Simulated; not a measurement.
Mn_Li in rock-salt LiF: one set of geometries, relaxed with PBE, evaluated (PAW, plane waves to 420 eV, 500 eV under r2SCAN) with PBE, r2SCAN.

Details: 64-site cell; 2×2×2 shifted k-points; start: the Li site; charged states image-corrected; no Hubbard U; corrections pass 1 eV, so highly charged states may be off by several tenths.

```csv
quantity,PBE,r2SCAN
host gap (eV),8.83,___
largest moment on one atom at charge +2 (μB),3.19,___
"neutral formation energy against bcc Li, fcc-type Mn, layered antiferromagnet (eV)",6.20,___
largest moment on one atom at charge 0 (μB),3.49,___
```

**Question.** Given the lower rungs, what does r2SCAN give?

**Answer.** 
- host gap (eV), r2SCAN: 9.79
- largest moment on one atom at charge +2 (μB), r2SCAN: 3.28
- neutral formation energy against bcc Li, fcc-type Mn, layered antiferromagnet (eV), r2SCAN: 5.54
- largest moment on one atom at charge 0 (μB), r2SCAN: 3.59

The program is a first-principles code.
